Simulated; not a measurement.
Output of an unnamed-code run (abridged):

```
WARN dft: RAYON_NUM_THREADS=1 ignored (pool sized by the plan → 1); use --threads N
Pseudopotentials: kind: paw
Pseudopotential: P, paw, valence charge 5
Crystal: 4 atoms, lattice volume = 74.835 Å³
Basis set: ecut = 420 eV, 1459 PW (Γ), exchange–correlation on 80×80×60 points (8 copies of the dense FFT grid, shifted against one another)
Bands: 14, of which v1, the nominal top of the filled ones, is band 10 counted from 1 (9 counted from 0)
Symmetry: 2 space group operations
Space group: Cm (ITA 8), of the structure as read, at distance tolerance 4.2e-5 Å
k-points: 114 of 384 (time reversal used)
Initial density: superposition of atomic densities (neutral atoms: chi_scale 0, normalization atom), corrected by the library's trained network
Initial wavefunctions: pseudopotential atomic-orbital guess
Eigensolver: davidson
Functional: x = pbe(κ = 0.804, μ = 0.2195149727645171), c = pbe(β = 0.06672455060314922)
SCF iter   1: F=—  HF=-3022.623550 eV  |F-HF|=—  |Δ(HF+E_count)|=         —  Δρ=2.11e-3  dr2=1.95e-3  ethr=1.77e-3  ⟨swp⟩=7.7  Hψ=11909  notcnv=0
all-band conjugate gradients solve this SCF's bands
preconditioner: auto → Kerker (q_TF=auto, 2.190 Å⁻¹)
SCF iter   2: F=—  HF=-3022.622951 eV  |F-HF|=—  |Δ(HF+E_count)|=   5.98e-4  Δρ=1.23e-3  dr2=6.79e-4  ethr=9.74e-6  ⟨swp⟩=3.1  Hψ=4112  notcnv=0
SCF iter   3: F=—  HF=-3022.623080 eV  |F-HF|=—  |Δ(HF+E_count)|=   1.29e-4  Δρ=2.46e-4  dr2=5.01e-5  ethr=3.39e-6  ⟨swp⟩=2.7  Hψ=2654  notcnv=0
SCF iter   4: F=—  HF=-3022.623097 eV  |F-HF|=—  |Δ(HF+E_count)|=   1.61e-5  Δρ=9.61e-5  dr2=9.98e-6  ethr=2.51e-7  ⟨swp⟩=2.8  Hψ=2464  notcnv=0
SCF iter   5: F=—  HF=-3022.623097 eV  |F-HF|=—  |Δ(HF+E_count)|=   3.98e-7  Δρ=1.37e-5  dr2=1.55e-7  ethr=4.99e-8  ⟨swp⟩=2.1  Hψ=2459  notcnv=0
SCF iter   6: F=-3022.623097 eV  HF=-3022.623097 eV  |F-HF|=3.66e-9  |Δ(HF+E_count)|=   5.75e-8  Δρ=4.21e-6  dr2=1.80e-8  ethr=5.00e-10  ⟨swp⟩=7.5  Hψ=8979  notcnv=0
SCF 1 converged in 6 iterations: F = -3022.623097 eV  dr2 = 1.80e-8
SCF converged after 6 iterations
Free energy (F): -3022.623097 eV
Harris-Foulkes:  -3022.623097 eV  (|F-HF|=3.66e-9)
Internal energy: -3022.621273 eV  (E = F + TS)
E sigma→0 (E₀):  -3022.622185 eV
Entropy (-TS):   -0.001824 eV (-0.456 meV/atom)
Fermi energy:    7.876361 eV
--- Per-component energies (eV) ---
  E_band       = 20.872048
  E_kinetic    = 281.298879
  E_local      = -269.410693  (includes V_loc(G=0)·N_el)
  E_nonlocal   = 135.796940
  E_hartree    = 73.033288
  E_xc         = -245.685870
  E_vxc        = -242.738317  (∫ρ·V_xc dr)
  E_paw        = -2277.354443  (= ΣΔE_a)
  E_vpaw       = -30.141741  (= ΣTr[D̂ρ^β])
  E_aug_tail   = 0.000013  (compensation charges beyond the density's cutoff)
  E_ewald      = -720.299387
  E_smearing   = -0.001824  (= −TS)
  E_closure    = -0.000000  (closes the sum)
  Σ components = -3022.623097   (vs F -3022.623097, Δ=0.00e0)
--- Forces (eV/Å), atoms counted from 1 ---
  atom   1  P     -0.00000000    -0.24412286    -0.50521605
  atom   2  P      0.00000000     0.25094185     0.24065341
  atom   3  P      0.00000000    -0.24863529     0.36115615
  atom   4  P      0.00000000     0.24179973    -0.09659301
  max |Σ_I F_I| component: 1.66e-5 eV/Å
--- Stress (GPa, compression-positive) ---
        3.049177       0.000000       0.000000
        0.000000       4.223814       0.617504
        0.000000       0.617504       1.709377
  P = ⅓ Tr σ = 2.9941 GPa (29.941 kbar)
  The stress holds the Pulay correction. Without it, at fixed plane waves, as pw.x and ABINIT print it: P = 2.9718 GPa
--- Band table (eV; the first three rows and the last of 114) ---
  k-point 0: bands = ["-8.0985", "-4.9275", "-1.7967", "0.7978", "2.7497", "3.2481", "3.8811", "4.9451", "5.4545", "6.4238", "8.6855", "9.0625", "9.8910", "10.8701"]
  k-point 1: bands = ["-7.9355", "-5.1707", "-1.8825", "0.7140", "2.4482", "3.4303", "4.0013", "5.4121", "5.5539", "6.0458", "9.0651", "9.6691", "9.8191", "10.5392"]
  k-point 2: bands = ["-7.4626", "-5.8573", "-1.6992", "-0.0084", "2.2850", "4.0759", "4.3281", "5.0671", "5.2276", "7.2005", "9.1051", "9.5115", "10.1775", "11.2165"]
  k-point 113: bands = ["-6.7154", "-6.4894", "-1.9273", "-1.7534", "4.5982", "4.9077", "5.1565", "5.2777", "6.2420", "6.3185", "9.2861", "9.3392", "10.4658", "10.4995"]
```

The structure:

```
CELL_PARAMETERS angstrom
      1.64672    -5.21380     0.00000
      1.64672     5.21380     0.00000
      0.00000     0.00000     4.35810
ATOMIC_POSITIONS crystal
  P  0.10170 0.89830 0.93087
  P  0.39830 0.60170 0.41940
  P  0.60170 0.39830 0.58060
  P  0.89830 0.10170 0.08060
```

Reconstruct the input of this run.

Other spellings and defaults could give the same log, and not every line can be read from it. The input that was run (DFT, PBE, plane waves, default PAW files):

Unnamed-code input:
```yaml
# P
crystal:
  lattice:
    - [1.646725, -5.213800, 0.000000]
    - [1.646725, 5.213800, 0.000000]
    - [0.000000, 0.000000, 4.358100]
  atoms:
    - { symbol: P, position: [0.101700, 0.898300, 0.930873] }
    - { symbol: P, position: [0.398300, 0.601700, 0.419400] }
    - { symbol: P, position: [0.601700, 0.398300, 0.580600] }
    - { symbol: P, position: [0.898300, 0.101700, 0.080600] }
basis:
  ecutwfc: 420.0
kpoints:
  mp_grid: { grid: [8, 8, 6] }
hamiltonian:
  xc: pbe
  pseudopotentials: { kind: paw }
scf:
  occupations: { method: fermi_dirac, width: 0.05 }
output:
  forces: true
  eigenvalues: true
  stress: true
```

The starting cell has typed, rounded lattice constants, without a prior relaxation at this level. Its lattice was rescaled by up to half a per cent. One atom was moved a little off its site on purpose. The unnamed code's pressure includes its estimate of the finite-basis (Pulay) stress.

The unnamed code is a first-principles code.
